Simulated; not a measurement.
Bond-angle distributions (per cent of the angles at each element, bins of 10°) of a relaxed model of amorphous C200 at 2.46 g/cm³. All values below come from PBE, scalar-relativistic without spin-orbit coupling (plane waves to 420 eV, PAW). In the spin-polarised cell the level spacing at the Fermi energy can part levels of unlike spin.

It comes from a melt-quench run on a machine-learned potential (CHGNet), relaxed afterwards by DFT. The hot cell started wider than the set density and was brought back towards it in steps. It is the lowest in DFT energy of 4 quenches. It is a model cell: composition and starting density were chosen by hand, and all elements were melted together. No dispersion term was used. Its density started from a set value of 3.17 and ended at 2.46 g/cm³. Cooling (nominally 1600 K/ps over its main leg) ran many orders faster than in experiment, which tends to leave more defects and strain. Values belong to this one cell and scatter from quench to quench. The volume was held where the preparation left it and the shape relaxed, at a PBE pressure of 7.6 GPa. Stress components on the final sampling reach 7.6 GPa. On a 2×2×2 Γ-centred mesh force components of up to 0.16 eV/Å stay, since the relaxation ran on one k-point at (1/4, 1/4, 1/4).

Neighbours within C-C 1.80 Å count as bonded.

```
angle (°)  at C
---------  ----
50-60         1
60-70         1
70-80         0
80-90         2
90-100        5
100-110      21
110-120      36
120-130      25
130-140       7
140-150       2
150-160       1
160-170       0
170-180       0
```

They go with these counts of neighbours within the cut-offs, cation contacts included: C mean 3.2, most often 3.
